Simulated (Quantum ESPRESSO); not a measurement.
A self-consistent single point of ZnS (P6_3mc, 20 atoms in the cell) with Quantum ESPRESSO.

Method: PBEsol, PSlibrary PAW (PBE) pseudopotentials (plane waves; Quantum ESPRESSO).

```yaml
crystal:
  lattice:
    - [3.88613, 0.00000, 0.00000]
    - [-1.94307, 3.36549, 0.00000]
    - [0.00000, 0.00000, 31.78705]
  atoms:
    - { symbol: Zn, position: [0.66667, 0.33333, 0.20000] }
    - { symbol: Zn, position: [0.33333, 0.66667, 0.70000] }
    - { symbol: Zn, position: [0.00000, 0.00000, 0.80000] }
    - { symbol: Zn, position: [0.00000, 0.00000, 0.30000] }
    - { symbol: Zn, position: [0.66667, 0.33333, 0.90000] }
    - { symbol: Zn, position: [0.33333, 0.66667, 0.40000] }
    - { symbol: Zn, position: [0.33333, 0.66667, 0.10010] }
    - { symbol: Zn, position: [0.66667, 0.33333, 0.60010] }
    - { symbol: Zn, position: [0.00000, 0.00000, 0.00010] }
    - { symbol: Zn, position: [0.00000, 0.00000, 0.50010] }
    - { symbol: S, position: [0.66667, 0.33333, 0.27490] }
    - { symbol: S, position: [0.33333, 0.66667, 0.77490] }
    - { symbol: S, position: [0.00000, 0.00000, 0.07500] }
    - { symbol: S, position: [0.00000, 0.00000, 0.57500] }
    - { symbol: S, position: [0.66667, 0.33333, 0.67500] }
    - { symbol: S, position: [0.33333, 0.66667, 0.17500] }
    - { symbol: S, position: [0.00000, 0.00000, 0.87490] }
    - { symbol: S, position: [0.00000, 0.00000, 0.37490] }
    - { symbol: S, position: [0.33333, 0.66667, 0.47510] }
    - { symbol: S, position: [0.66667, 0.33333, 0.97510] }
```

Reference input (self-consistent single point, DFT, PBE, plane waves, PSlibrary PAW (PBE) pseudopotentials): ecutwfc = 50 Ry; ecutrho = 300 Ry; occupations = smearing; smearing = gauss; degauss = 0.0036749 Ry; potentials = {Zn: Zn.pbe-dn-kjpaw_psl.1.0.0.UPF, S: S.pbe-n-kjpaw_psl.1.0.0.UPF}; K_POINTS = automatic 5 5 1 0 0 0; conv_thr = 1e-10 Ry; mixing_beta = 0.7. This run's input differs from it in these lines:

```diff
@@ -17,2 +17,3 @@
    degauss = 0.0036749,
+   input_dft = 'pbesol',
 /
```

Output, abridged:

```
     Self-consistent Calculation

     iteration #  1     ecut=    50.00 Ry     beta= 0.70

     Threshold (ethr) on eigenvalues was too large:
     Diagonalizing with lowered threshold

     total energy              =   -3060.53342482 Ry
     estimated scf accuracy    <       0.44999791 Ry

     iteration #  2     ecut=    50.00 Ry     beta= 0.70

     total energy              =   -3060.63820706 Ry
     estimated scf accuracy    <       0.09504808 Ry

     iteration #  3     ecut=    50.00 Ry     beta= 0.70

     total energy              =   -3060.65494522 Ry
     estimated scf accuracy    <       0.00566106 Ry

   [... 9 blocks of this kind left out ...]

     iteration # 13     ecut=    50.00 Ry     beta= 0.70

     total energy              =   -3060.65719099 Ry
     estimated scf accuracy    <          4.4E-10 Ry

     iteration # 14     ecut=    50.00 Ry     beta= 0.70
     End of self-consistent calculation

     the Fermi energy is     5.6271 ev

!    total energy              =   -3060.65719099 Ry
     estimated scf accuracy    <          5.8E-11 Ry
     smearing contrib. (-TS)   =      -0.00000000 Ry
     internal energy E=F+TS    =   -3060.65719099 Ry

     convergence has been achieved in  14 iterations

     Forces acting on atoms (cartesian axes, Ry/au):

     atom    1 type  1   force =     0.00000000    0.00000000    0.00004426
     atom    2 type  1   force =     0.00000000    0.00000000    0.00004426
     atom    3 type  1   force =     0.00000000    0.00000000   -0.00039241
     atom    4 type  1   force =    -0.00000000    0.00000000   -0.00039241
     atom    5 type  1   force =     0.00000000    0.00000000    0.00048882
   [... lines left out ...]

     Total force =     0.001517     Total SCF correction =     0.000016

          total   stress  (Ry/bohr**3)                   (kbar)     P=      -60.22
  -0.00040486   0.00000000   0.00000000          -59.56        0.00        0.00
   0.00000000  -0.00040486   0.00000000            0.00      -59.56        0.00
   0.00000000   0.00000000  -0.00041836            0.00        0.00      -61.54

   JOB DONE.
```

The run converged in 14 iterations. Against the reference run the pressure goes from -2.76 to -6.02 GPa, the largest force moves little (0.015 to 0.013 eV/Å) and the gap on the mesh goes from 1.878 to 1.748 eV.

The starting cell comes from a database of computed structures (which also holds hypothetical and non-ambient phases and stackings), without a prior relaxation at this level. Its lattice was rescaled by a random factor within 2.5 % of one. With a pressure of about -6 GPa the cell is away from its equilibrium volume at this level.

Cost on one core of a shared machine: roughly 7 min.
